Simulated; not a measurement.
**MgSe, response to strain**

Base system: MgSe in the rock salt structure (space group Fm-3m, No. 225).

```
MgSe
1.0
    0.00000     2.72478     2.72478
    2.72478     0.00000     2.72478
    2.72478     2.72478     0.00000
Mg Se
1 1
Cartesian
  0.00000   0.00000   0.00000
  2.72478   2.72478   2.72478
```

Cartesian axes are those of the cell as printed.

Strains are applied to the cell and any free atomic positions relax.

Method: PBEsol (plane waves to 420 eV, PAW, scalar-relativistic without spin-orbit coupling).

Candidates:
(a) tensor shear ε_xy = +1.43 %
(b) tensor shear ε_xy = +2.00 %
(c) tensor shear ε_xy = +1.14 %
(d) tensor shear ε_xy = +1.71 %

Before the change:

```
Property    Value
--------  -------
Band gap  1.78 eV
```

### Question
Order them by band gap, highest first.

### Answer
(c) tensor shear ε_xy = +1.14 % (1.65 eV), (a) tensor shear ε_xy = +1.43 % (1.61 eV), (d) tensor shear ε_xy = +1.71 % (1.57 eV), (b) tensor shear ε_xy = +2.00 % (1.53 eV)

Whether these cells are dynamically stable was not tested.

The program is a first-principles code.
